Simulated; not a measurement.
Si (diamond structure, lowered to Imma symmetry by the stress), PBEsol with spin-orbit coupling, rigid bands: Condition of this run: uniaxial stress along [110] of 1 GPa (compression positive) (the target of the relaxation). band gap 0.39 eV, N_c = 2.23e19 cm⁻³ and N_v = 1.02e19 cm⁻³ at 300 K, conductivity masses along z (a = (-0.01, 2.71, 2.72) Å; b = (2.71, -0.01, 2.72) Å; c = (2.70, 2.70, 0.00) Å) of 0.226 mₑ (electrons) and 0.349 mₑ (holes). Take k_BT = 0.02585 eV.

Question: What thermal injection velocity √(2k_BT/πm) limits a ballistic channel along the direction named?

Answer: 1.13e7 cm/s for electrons and 9.11e6 cm/s for holes, a ratio of √(m_h/m_e) = 1.24, for dilute carriers.

Question: What built-in voltage has an abrupt junction with N_A = 1e17 and N_D = 1e17 cm⁻³, all dopants ionised?

Answer: V_bi = E_g/e − (k_BT/e) ln(N_c N_v/(N_A N_D)) = 0.39 − 0.02585 × 10.03 = 0.13 V. It follows the computed gap one for one.

Question: Find the intrinsic carrier density and the intrinsic Fermi level.

Answer: n_i = √(N_c N_v) exp(−E_g/2k_BT) = 1.51e19 × exp(−7.54) = 8.0e15 cm⁻³. The level lies (k_BT/2) ln(N_v/N_c) = -10 meV from mid-gap (positive towards the conduction band). Each 0.1 eV added to the gap lowers n_i by a factor of 6.9.

Rigid, parabolic bands with the computed gap, which PBEsol puts far below silicon's real one, so that n_i comes out orders of magnitude too high and V_bi much too low; masses take one relaxation time for all states.
